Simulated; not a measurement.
Starting geometry of a relaxation of a model of amorphous Si30N44Hf3, as a machine-learned potential (CHGNet) left it. It is a model cell: composition and starting density were chosen by hand, and all elements were melted together.

```xyz
77
Lattice="9.5468 0.0000 0.0000 0.0000 9.5468 0.0000 0.0000 0.0000 9.5468" Properties=species:S:1:pos:R:3 pbc="T T T"
Si     5.9608     3.1523     4.7622
Si     0.7798     6.4869     9.0634
Si     3.2637     2.4371     3.4061
Si     4.3511     6.4470     2.8449
Si     8.2958     6.7483     1.6475
Si     2.9248     8.2071     7.9208
Si     9.1705     7.8322     4.4222
Si     6.6064     4.2921     2.0343
Si     1.1651     0.5501     0.6213
Si     9.3918     4.3349     7.0654
Si     5.0847     8.1484     5.2833
Si     1.5319     7.7531     2.2870
Si     6.6110     8.3427     2.6035
Si     4.4044     5.3483     5.7372
Si     3.9031     8.4960     0.7480
Si     5.6862     6.8806     7.8571
Si     0.2774     8.9050     7.0841
Si     8.0862     1.6536     1.9207
Si     0.8091     0.9576     3.5733
Si     5.3125     1.5335     2.1312
Si     2.5292     4.6612     7.8819
Si     7.7500     4.8482     8.9349
Si     8.4772     3.4505     4.3177
Si     2.8439     0.7287     5.9462
Si     7.5294     1.9947     7.2613
Si     1.8177     1.9947     7.7965
Si     7.5415     0.6367     4.5409
Si     7.4862     8.6655     6.6896
Si     4.7162     5.3537     9.5195
Si     4.7909     2.7924     7.5266
N      4.9295     2.1443     3.8723
N      3.7357     2.1386     1.7511
N      8.1407     3.4560     7.8758
N      1.2720     7.6971     7.9024
N      5.3945     6.6880     6.1790
N      6.1678     5.4450     8.6162
N      0.3806     7.0823     1.1152
N      4.2274     7.2150     8.8532
N      1.5241     2.0624     9.4822
N      7.9132     5.0483     1.1691
N      8.8452     7.7782     6.1336
N      5.2258     3.8444     6.1463
N      3.6312     8.7323     6.2522
N      3.1981     7.3868     1.9066
N      5.2094     9.5161     1.2254
N      2.0400     5.3593     9.3583
N      1.1241     7.1525     3.8660
N      9.4083     4.4526     5.3143
N      7.9847     7.3167     3.2834
N      6.0455     1.7486     8.0166
N      1.3608     0.6222     6.8374
N      6.6400     2.6109     1.4815
N      3.9755     3.9262     8.7188
N      5.2446     7.7748     3.5672
N      1.3682     9.5182     2.2409
N      2.3242     1.3049     4.3810
N      9.0747     5.6673     8.2004
N      6.6503     8.1778     8.0120
N      1.3291     3.5510     7.3410
N      3.4133     1.9010     7.0793
N      2.2008     3.7738     3.1248
N      6.9883     0.5560     2.9119
N      9.1946     2.3375     3.1206
N      5.0832     5.2525     1.6757
N      2.8580     5.4770     6.4503
N      8.3694     0.4406     7.4544
N      6.4493     9.2252     5.4641
N      8.8698     0.7465     0.6973
N      6.9752     4.1671     3.7458
N      2.6466     9.2189     9.3757
N      3.8765     5.5198     4.1440
N      9.1882     0.0619     4.4581
N      7.4539     2.2389     5.3657
N      7.1040     7.8051     1.0473
Hf     1.7870     5.2636     4.5311
Hf     6.9888     0.0602     9.4336
Hf     2.4730     3.5534     1.0223
```

Calculation: PBE, scalar-relativistic without spin-orbit coupling (plane waves to 420 eV, PAW). Sampling: the zone centre alone; Fermi-Dirac width 0.02 eV; no spin polarisation. The cell may change its shape at fixed volume.

Cut-offs for bonds: Si-Si 2.60 Å, Si-N 2.26 Å, Si-Hf 2.89 Å, N-N 1.70 Å, N-Hf 2.71 Å, Hf-Hf 3.34 Å. Two cations that share two anions don't count as bonded, nor two that share one unless they lie closer than Si-Si 2.38 Å, Si-Hf 2.81 Å, Hf-Hf 3.25 Å.

### Question
What does the relaxation do?

### Answer
The energy falls by 23 meV/atom in 11 steps, and the largest force component goes from 0.79 to 0.020 eV/Å. The calculation finished and met its thresholds. Stress components of up to 0.7 GPa stay. Mean coordination at one set of cut-offs (metal atoms count anions alone where O, N, F or Cl are present): Si 4.07 to 4.03, N 3.11 to 3.11, Hf 5.33 to 5.33.

### Question
Which 6 atoms move most, and how (Å, apart from the cell's own change and a common shift)?

### Answer

```tsv
atom	dx	dy	dz
N65	0.03	0.17	0.08
N58	0.13	-0.11	0.00
N39	-0.11	0.10	0.06
N41	0.13	-0.08	-0.03
N61	-0.14	0.08	0.03
N59	0.10	0.09	-0.07
```
